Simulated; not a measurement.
# AlN, response to strain

The parent structure is AlN in the zinc blende structure (space group F-43m, No. 216; a = 4.403 Å). Axes: x, y, z lie along the cube axes.

Strains are applied to the cell and any free atomic positions relax; under biaxial strain the out-of-plane vector relaxes too; under stress the whole cell relaxes.

Method: PBE (PAW; 420 eV plane waves; scalar-relativistic without spin-orbit coupling).

Notes on the quantities. pressure: mean of the normal stresses, compression positive.

| case | gap character | pressure | band gap |
|---|---|---|---|
| base | indirect, Γ → X | 0.00 GPa | 3.31 eV |
| biaxial strain +1.21 %, plane normal [001], relaxed out of plane | indirect, Γ → M | … | … |
| biaxial strain +2.21 %, plane normal [001], relaxed out of plane | indirect, Γ → M | -3.64 GPa | 3.07 eV |
| biaxial strain +2.35 %, plane normal [111], relaxed out of plane | indirect, Γ → F | -6.83 GPa | 3.12 eV |
| isotropic strain −1.26 % | indirect, Γ → X | 7.89 GPa | 3.33 eV |
| isotropic strain −1.17 % | indirect, Γ → X | 7.28 GPa | 3.33 eV |
| isotropic strain −1.12 % | indirect, Γ → X | 6.95 GPa | 3.33 eV |
| uniaxial strain ε_yy = −1.47 % | indirect, Γ → M | 2.92 GPa | 3.24 eV |
| tensor shear ε_xy = −2.45 % | indirect, Γ → X | 0.16 GPa | 3.04 eV |
| uniaxial stress, 8 GPa compression along z | indirect, Γ → M | – | 2.95 eV |

Question: Some entries are withheld; estimate them.

Answer: 
- biaxial strain +1.21 %, plane normal [001], relaxed out of plane, pressure: -2.09 GPa
- biaxial strain +1.21 %, plane normal [001], relaxed out of plane, band gap: 3.17 eV

Stability under load was not tested beyond the relaxation. This is not the structure that AlN has at room temperature and ambient pressure. k-point labels follow each cell's own Brillouin zone.
